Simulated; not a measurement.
**MgS, response to strain**

Start from MgS in the rock salt structure (space group Fm-3m, No. 225; a = 5.182 Å). Axes: x, y, z lie along the cube axes.

Strains are applied to the cell and any free atomic positions relax; under biaxial strain the out-of-plane vector relaxes too.

Calculations: PBEsol (plane waves to 420 eV, PAW, spin-orbit coupling left out).

Notes on the quantities. pressure: mean of the normal stresses, compression positive.

| case | smallest direct gap | band gap | space group | pressure |
|---|---|---|---|---|
| base | 3.69 eV | 2.73 eV | Fm-3m (No. 225) | -0.01 GPa |
| biaxial strain −4.53 %, plane normal [001], relaxed out of plane | 4.06 eV | 2.59 eV | I4/mmm (No. 139) | 6.98 GPa |
| biaxial strain +2.37 %, plane normal [110], relaxed out of plane | 3.26 eV | 2.49 eV | Immm (No. 71) | -2.48 GPa |
| isotropic strain −0.69 % | 3.86 eV | 2.77 eV | Fm-3m (No. 225) | 1.69 GPa |
| uniaxial strain ε_yy = −4.26 % | 3.97 eV | 2.61 eV | I4/mmm (No. 139) | 4.07 GPa |

A biaxial case was relaxed in a doubled cell and then solved in the primitive one. No phonon test of stability was made. The base started in P3_121 and relaxed to Fm-3m at this level.

The program is a first-principles code.
